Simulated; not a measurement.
**Migration barriers: N vacancy in beta Si3N4, charge state +1**

System: N vacancy in beta Si3N4 (charge state +1). Level of theory: PBE, PAW (plane waves to 420 eV).

224-site cell at the relaxed PBE lattice, the Γ point alone, smearing 0.01 eV, spin-restricted, no finite-size correction. Static, classical nuclei. The charge state is imposed; whether it is stable for some Fermi level was not computed. Forms of the defect that were not tried may lie lower.

Barriers: single points on a 2×2×2 k-point mesh shifted by half a step along c at the bands' geometries.

| Route | Start site over the lowest site run (eV) | Hop (Å) | Forward barrier (eV) | Backward barrier (eV) | Neighbours at the start | Neighbours at the saddle | Saddle order | Forward, on the band's own sampling (eV) |
|---|---|---|---|---|---|---|---|---|
| a nearby N atom hops onto the vacant site (strongly reconstructed ends) | 0.00 | 2.84 | 5.09 | 4.96 | Si at 1.73, Si at 1.75, Si at 1.77 Å | Si at 1.69, Si at 1.99, Si at 2.02 Å | first order | 5.04 |

Paths come from nudged elastic bands with a climbing image.   A further band (a nearby N atom hops onto the vacant site, 2.86 Å) gave 4.36 eV forward on its own sampling, 4.47 eV above the lowest site run, but a shoulder points to a second hump between its images, so it is not taken as a result.
